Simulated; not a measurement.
Base system: KMgF3 in the cubic perovskite structure (space group Pm-3m, No. 221; a = 3.9913 Å). Axes: x, y, z lie along the cube axes.

Method: PBEsol, PAW, cutoff 420 eV, without spin-orbit coupling.

Modification: an isotropic linear strain of −1.34 %; the atoms relax in the strained cell.

Q: Predict the stress tensor and what it implies for the stiffness.

A: Stress of the strained cell less that of the base (GPa, compression positive):
```
   3.21    0.00    0.00
   0.00    3.21    0.00
   0.00    0.00    3.21
```

Then B = −ΔP/(ΔV/V₀) with ΔV/V₀ = -0.0397 gives secant stiffness values (nonlinear terms included at this strain): B ≈ 81 GPa.

As a check, the harmonic strain energy −½ V₀ Δσ:ε is 5.1 meV/atom; the computed energy rise is 4.9 meV/atom.

Whether these cells are dynamically stable was not tested.
